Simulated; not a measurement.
**(MgS)4/(ZnSe)16 zinc blende (001) superlattice on MgS (MgS held in this type, which need not be the stable form)**

A (001) superlattice of 4 double layers of MgS and 16 of ZnSe (both in the zinc blende type), in-plane lattice that of MgS; the cell holds Mg4S4Zn16Se16; its two interfaces are unlike, and offsets are their mean (MgS held in this type, which need not be the stable form). Offsets are the edge of ZnSe less that of MgS.

Levels used, each named beside its values: PBE (plane waves to 420 eV, PAW); HSE06 (plane waves to 420 eV, PAW). Geometries and values that name no level are of the first. No spin–orbit coupling; PBE gaps are too small against experiment. Its k-point mesh 6×6×1, Fermi–Dirac width 0.01 eV. HSE06 ran on meshes of its own (5×5×4); its edges and gaps are taken over the mesh and over extra points off it, mostly where PBE has its edges.

period: 57.56 Å
in-plane lattice vector: 4.029 Å
strain of bulk ZnSe held on this lattice, in plane and along the normal: -0.60 %, then +0.65 %
PBE gap of the superlattice over the mesh and listed points off it: 1.26 eV
valence offset, ZnSe less MgS (PBE): +1.33 eV
valence offset, ZnSe less MgS (HSE06 edges on the PBE line-up): +1.43 eV

```xyz
40
Lattice="4.0292 0.0000 0.0000 0.0000 4.0292 0.0000 0.0000 0.0000 57.5643" Properties=species:S:1:pos:R:3 pbc="T T T"
Mg     0.0000     0.0000     0.1210
S      2.0146     0.0000     1.5502
Mg     2.0146     2.0146     2.9772
S      0.0000     2.0146     4.3999
Mg     0.0000     0.0000     5.8250
S      2.0146     0.0000     7.2481
Mg     2.0146     2.0146     8.6719
S      0.0000     2.0146    10.0911
Zn     0.0000     0.0000    11.3844
Se     2.0146     0.0000    12.8263
Zn     2.0146     2.0146    14.2658
Se     0.0000     2.0146    15.7079
Zn     0.0000     0.0000    17.1512
Se     2.0146     0.0000    18.5932
Zn     2.0146     2.0146    20.0366
Se     0.0000     2.0146    21.4786
Zn     0.0000     0.0000    22.9221
Se     2.0146     0.0000    24.3642
Zn     2.0146     2.0146    25.8077
Se     0.0000     2.0146    27.2497
Zn     0.0000     0.0000    28.6931
Se     2.0146     0.0000    30.1351
Zn     2.0146     2.0146    31.5785
Se     0.0000     2.0146    33.0204
Zn     0.0000     0.0000    34.4637
Se     2.0146     0.0000    35.9055
Zn     2.0146     2.0146    37.3487
Se     0.0000     2.0146    38.7904
Zn     0.0000     0.0000    40.2336
Se     2.0146     0.0000    41.6753
Zn     2.0146     2.0146    43.1184
Se     0.0000     2.0146    44.5600
Zn     0.0000     0.0000    46.0031
Se     2.0146     0.0000    47.4447
Zn     2.0146     2.0146    48.8877
Se     0.0000     2.0146    50.3292
Zn     0.0000     0.0000    51.7723
Se     2.0146     0.0000    53.2132
Zn     2.0146     2.0146    54.6569
Se     0.0000     2.0146    56.0973
```
